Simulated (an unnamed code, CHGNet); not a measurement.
For NiTe2 (P-3m1, No. 164, 3 atoms in the cell; start mp-2578), the machine-learned potential CHGNet-r²SCAN (trained on r²SCAN data) gives:

| Quantity | Value |
|---|---|
| equilibrium lattice constant a | 3.871 Å |
| lattice parameter c | 5.526 Å |

What does r²SCAN (plane waves, PAW; the unnamed code) give for the same quantities?


- lattice constant a: 3.863 Å (shrinks by 0.2 %)
- lattice parameter c: 5.418 Å (falls by 2.0 %)

Changes are worked out from the printed values.

Unless a cell is named, each level is at its own relaxed cell (CHGNet-r²SCAN 23.91, r²SCAN 23.35 Å³/atom).

The crystal itself was run without spin with r²SCAN; a magnetic state was not tried in these runs.

Caveats: the relaxation could not lower the start's symmetry, so the cell can be a saddle point above a distorted one (CHGNet-r²SCAN, r²SCAN). The unnamed code's density-functional and Hartree–Fock values are scalar-relativistic unless marked +SOC, with PAW data made under PBE.

A start named mp-… is a Materials Project structure, which need not be a measured phase.
